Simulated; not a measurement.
```yaml
crystal:
  lattice:
    - [2.51159, 0.00000, 0.00000]
    - [-1.25580, 2.17510, 0.00000]
    - [0.00000, 0.00000, 20.84723]
  atoms:
    - { symbol: C, position: [0.00000, 0.00000, 0.00060] }
    - { symbol: C, position: [0.00000, 0.00000, 0.07466] }
    - { symbol: C, position: [0.33333, 0.66667, 0.09963] }
    - { symbol: C, position: [0.33333, 0.66667, 0.17481] }
    - { symbol: C, position: [0.00000, 0.00000, 0.19994] }
    - { symbol: C, position: [0.00000, 0.00000, 0.27506] }
    - { symbol: C, position: [0.33333, 0.66667, 0.30019] }
    - { symbol: C, position: [0.33333, 0.66667, 0.37537] }
    - { symbol: C, position: [0.00000, 0.00000, 0.40034] }
    - { symbol: C, position: [0.00000, 0.00000, 0.47440] }
    - { symbol: C, position: [0.66667, 0.33333, 0.49937] }
    - { symbol: C, position: [0.66667, 0.33333, 0.57455] }
    - { symbol: C, position: [0.00000, 0.00000, 0.59968] }
    - { symbol: C, position: [0.00000, 0.00000, 0.67479] }
    - { symbol: C, position: [0.66667, 0.33333, 0.69995] }
    - { symbol: C, position: [0.66667, 0.33333, 0.77505] }
    - { symbol: C, position: [0.00000, 0.00000, 0.80021] }
    - { symbol: C, position: [0.00000, 0.00000, 0.87532] }
    - { symbol: C, position: [0.66667, 0.33333, 0.90045] }
    - { symbol: C, position: [0.66667, 0.33333, 0.97563] }
```

Calculation: PBE (plane waves to 420 eV, PAW). Scalar-relativistic, without spin–orbit coupling; PBE gaps are too small against experiment. Its k-point mesh 9×9×2, Fermi–Dirac width 0.01 eV.

**Question.** This stack holds a planar fault. Which, and at what energy?

**Answer.** 2 × I1 fault in 2H of C (in a parent form that need not be the stable one), layers chhhchhhhh; about -176 mJ/m² each.
